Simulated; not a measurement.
Ge on the (100) surface of germanium (p(2x2) alternately buckled dimers; a constructed slab, bottom: dihydride, held), one in a cell of 66 Å², energies for each. Energies are against an atom in bulk germanium (not a free atom), without zero-point or thermal terms; each row is named by its start (#2, #3: further inequivalent places of a kind).

Method: PBE (plane waves to 420 eV, PAW).

Set-up: 41 atoms, 11.3 Å thick at the start with caps and adatoms under the adsorbate (thin: gaps and levels are the slab's own); mesh 3x3x1; 0.01 eV smearing; dipole correction on; 24 atoms held, the rest relaxed; each run with such symmetry as its start has (both top Ge starts and the 2.4 Å bridge are held to a mirror plane, so they may end on saddles); spin-polarised, no spin-orbit, no U, no dispersion correction.

A negative adsorption energy means that the adsorbate is more stable on the surface than in its reference. Starts that drift may end in the same place. Heights count from the host atoms within 0.3 Å of the top one. Moments of ungapped slabs depend on the mesh.

| starting site | E_ads (eV) | height (Å) | nearest host atom (Å) | bonded to | Δ work function (eV) | lateral drift (Å) | moment (μB) |
|---|---|---|---|---|---|---|---|
| top Ge | 0.98 | 1.62 | Ge 2.46 | 2 Ge | -0.23 | 1.5 | 0.9 |
| top Ge #2 (the adsorbate broke or entered a bond of the host) | 0.96 | 1.62 | Ge 2.39 | 2 Ge | – | 0.8 | 0.0 |
| over Ge at depth 1.6 Å | 0.44 | 0.55 | Ge 2.53 | 3 Ge | – | 0.7 | 0.0 |
| hollow Ge-Ge-Ge-Ge over Ge at depth 3.2 Å | 0.61 | 1.09 | Ge 2.43 | 2 Ge | – | 0.9 | 0.0 |
| hollow Ge-Ge-Ge over Ge at depth 3.0 Å | 0.44 | 0.55 | Ge 2.53 | 3 Ge | – | 1.3 | 0.0 |
| bridge Ge-Ge (span 4.1 Å) (the adsorbate broke or entered a bond of the host) | 0.61 | 1.22 | Ge 2.42 | 2 Ge | – | 1.3 | 0.0 |
| bridge Ge-Ge (span 2.4 Å) | 0.98 | 1.63 | Ge 2.46 | 2 Ge | -0.23 | 0.3 | 0.9 |
